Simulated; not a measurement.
Consider Ag$_{3}$SI in the anti-perovskite structure (space group Pm-3m, No. 221).

```cif
data_Ag3IS
_chemical_formula_sum 'Ag3 S1 I1'
_space_group_name_H-M_alt 'Pm-3m'
_space_group_IT_number 221
_space_group_name_Hall '-P 4 2 3'
_cell_length_a 4.86867
_cell_length_b 4.86867
_cell_length_c 4.86867
_cell_angle_alpha 90.000
_cell_angle_beta 90.000
_cell_angle_gamma 90.000
loop_
_atom_site_label
_atom_site_type_symbol
_atom_site_symmetry_multiplicity
_atom_site_Wyckoff_symbol
_atom_site_fract_x
_atom_site_fract_y
_atom_site_fract_z
_atom_site_occupancy
Ag1 Ag 3 c 0.00000 0.50000 0.50000 1
S1 S 1 b 0.50000 0.50000 0.50000 1
I1 I 1 a 0.00000 0.00000 0.00000 1
```

Level of theory: PBEsol, spin-orbit coupling left out.

Its conduction minimum is a single valley at Γ with mass 0.22 mₑ.

Modification: electron doping at 1.0×10^22 cm⁻³ (1.15 per cell), with a uniform compensating background at fixed cell and a 300 K Fermi–Dirac width.

**Question.** Where would a parabolic band put the Fermi level, and where does the calculation put it?

**Answer.** k_F = (3π²n)^(1/3) = 0.667 Å⁻¹, so ħ²k_F²/2m = 7.8 eV above the band edge at zero temperature. The calculation gives 1.45 eV (to 0.05 eV): the band is strongly non-parabolic or higher valleys fill at this density.

Charged cell with a jellium background: band edges are those of the host's band count, energies are not comparable with the neutral cell, and many-body gap narrowing is missing. Spin-orbit coupling, missing from the scalar runs, can matter with I. The levels and masses belong to the bands next to the band gap. Effective masses come from finite differences of ±0.01 Å⁻¹. No phonon test of stability was made.
